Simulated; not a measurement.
Partial pair distribution functions of a relaxed model of amorphous Al$_{30}$O$_{33}$N$_{8}$, broadened by 0.06 Å; density 3.07 g/cm³. These are PBE, scalar-relativistic without spin-orbit coupling (plane waves to 420 eV, PAW) values and carry that method's errors.

A CHGNet melt-quench gave the starting glass, which DFT then relaxed. O and N atoms were pushed apart under 1.9 Å during the dynamics, to hinder bonds among them. The hot cell started wider than the set density and was brought back towards it in steps. It is the lowest in DFT energy of 2 quenches. It is a model cell: composition and starting density were chosen by hand, and all elements were melted together. No dispersion term was used. A short ab initio anneal came between quench and relaxation. Its density started from a set value of 3.19 and ended at 3.07 g/cm³. The quench (nominally 88 K/ps over its main leg) was far faster than any real one, so the model tends to hold more defects than a real film. Values belong to this one cell and scatter from quench to quench. The volume was free in the relaxation, at fixed shape. Stress components on the final sampling reach 1.7 GPa.

| r (Å) | g Al-O | g Al-N | g Al-Al | g O-O |
|---|---|---|---|---|
| 1.55 | 0.01 | 0.00 | 0.00 | 0.00 |
| 1.65 | 0.68 | 0.12 | 0.00 | 0.00 |
| 1.75 | 5.80 | 2.59 | 0.00 | 0.00 |
| 1.85 | 8.42 | 9.14 | 0.00 | 0.00 |
| 1.95 | 2.96 | 8.00 | 0.00 | 0.00 |
| 2.05 | 0.49 | 1.84 | 0.00 | 0.00 |
| 2.15 | 0.12 | 0.06 | 0.00 | 0.00 |
| 2.25 | 0.03 | 0.00 | 0.00 | 0.03 |
| 2.35 | 0.01 | 0.00 | 0.00 | 0.38 |
| 2.45 | 0.09 | 0.00 | 0.00 | 1.30 |
| 2.55 | 0.22 | 0.00 | 0.18 | 1.64 |
| 2.65 | 0.24 | 0.01 | 0.96 | 2.68 |
| 2.75 | 0.11 | 0.24 | 1.23 | 2.64 |
| 2.85 | 0.10 | 0.38 | 1.23 | 2.22 |
| 2.95 | 0.22 | 0.25 | 2.01 | 2.43 |
| 3.05 | 0.55 | 0.70 | 3.17 | 1.86 |
| 3.15 | 0.82 | 0.62 | 3.26 | 1.10 |
| 3.25 | 0.81 | 0.61 | 2.40 | 0.66 |
| 3.35 | 0.96 | 0.66 | 1.92 | 0.62 |
| 3.45 | 1.25 | 0.61 | 1.19 | 0.69 |
| 3.55 | 1.32 | 0.56 | 0.79 | 0.66 |
| 3.65 | 1.41 | 0.51 | 0.55 | 0.70 |
| 3.75 | 1.27 | 1.22 | 0.38 | 0.74 |
| 3.85 | 1.30 | 1.43 | 0.51 | 0.77 |
| 3.95 | 1.17 | 1.21 | 0.46 | 0.59 |
| 4.05 | 1.48 | 1.49 | 0.53 | 0.58 |
| 4.15 | 1.32 | 1.62 | 0.64 | 0.60 |
| 4.25 | 1.22 | 1.02 | 0.60 | 0.84 |
| 4.35 | 1.47 | 1.35 | 1.01 | 0.95 |
| 4.45 | 1.32 | 1.89 | 0.95 | 0.80 |
| 4.55 | 1.22 | 1.71 | 0.89 | 0.71 |

Within 2.24 Å each Al has 3.30 O neighbours on average.
